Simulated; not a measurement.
# Evanescent states of PbS (rock salt as in galena, the ambient phase, with a tiny distortion to R3m, 2 atoms a cell, 26.1 Å³ an atom) along the body diagonal of the rock-salt cube, the normal of the primitive cell's (001)

Method: r2SCAN (plane waves, PAW).

The gap is the functional's own. No spin-orbit coupling. Mid-gap values are interpolated on the energy grid.

Energies count from the valence-band top; κ is the least over a 12×12 mesh across the current.

```json
[
 {"E (eV)": "0.03", "κ (1/Å)": "0.030", "where": "off Γ"},
 {"E (eV)": "0.07", "κ (1/Å)": "0.049", "where": "off Γ"},
 {"E (eV)": "0.12", "κ (1/Å)": "0.062", "where": "off Γ"},
 {"E (eV)": "0.17", "κ (1/Å)": "0.072", "where": "off Γ"},
 {"E (eV)": "0.23", "κ (1/Å)": "0.080", "where": "off Γ"},
 {"E (eV)": "0.28", "κ (1/Å)": "0.086", "where": "off Γ"},
 {"E (eV)": "0.33", "κ (1/Å)": "0.086", "where": "Γ"},
 {"E (eV)": "0.38", "κ (1/Å)": "0.084", "where": "Γ"},
 {"E (eV)": "0.42", "κ (1/Å)": "0.079", "where": "Γ"},
 {"E (eV)": "0.47", "κ (1/Å)": "0.071", "where": "Γ"},
 {"E (eV)": "0.53", "κ (1/Å)": "0.059", "where": "Γ"},
 {"E (eV)": "0.57", "κ (1/Å)": "0.040", "where": "off Γ"}
]
```

### Question
How thick must the barrier be to attenuate the transmission by 10^6 when the electrodes' Fermi level lies at 0.23 eV, and what attenuation does that film give at 0.38 eV?

### Answer
d = 6 ln 10 / (2 × 0.080) = 86.3 Å. At 0.38 eV it gives 6 × 0.084/0.080 = 6.3 decades.
